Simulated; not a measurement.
## Ni vacancy (V_Ni) in NiAl (Pm-3m)

Computed with PBE, PAW (plane waves to 420 eV). Set-up: 54-site cell; 4×4×4 shifted k-points; start: the Ni site; no Hubbard U; energies good to tenths of an eV; the relaxation kept the symmetry of the starting site.

Neighbours after relaxation, in Å: of the emptied site: Al 2.44, Al 2.44, Al 2.44, Al 2.44, Al 2.44, Al 2.44, Al 2.44, Al 2.44 (the whole first shell).

Formation energies E_f are those of the neutral cell. Chemical conditions: Al-rich (Δμ(Ni) = -1.15 eV, bounded by Al3Ni (Pnma); Al3Ni2, which borders NiAl in the real phase diagram, wasn't counted, so this limit reaches too far and the negative E_f there is no sign of spontaneous vacancies; only phases computed here count, gases as isolated molecules at 0 K); Ni-rich (Δμ(Ni) = 0.00 eV; Ni3Al, which borders NiAl in the real phase diagram, wasn't counted, so this limit reaches too far as well and E_f there is too high; only phases computed here count, gases as isolated molecules at 0 K). Reference phases: Ni: fcc Ni, ferromagnetic.

```tsv
charge	moment (μB)	point group	largest move off a lattice site (Å)	E_f, Al-rich (eV)	E_f, Ni-rich (eV)
0	not spin-polarised	Oh	0.07	-0.11	1.04
```

Point groups are those of the whole cell at tolerances of 0.03 and 0.1 Å ("near" where only the looser one holds); none is given for unsettled states.

All states together cost about 2.7 core-minutes (a rough figure).
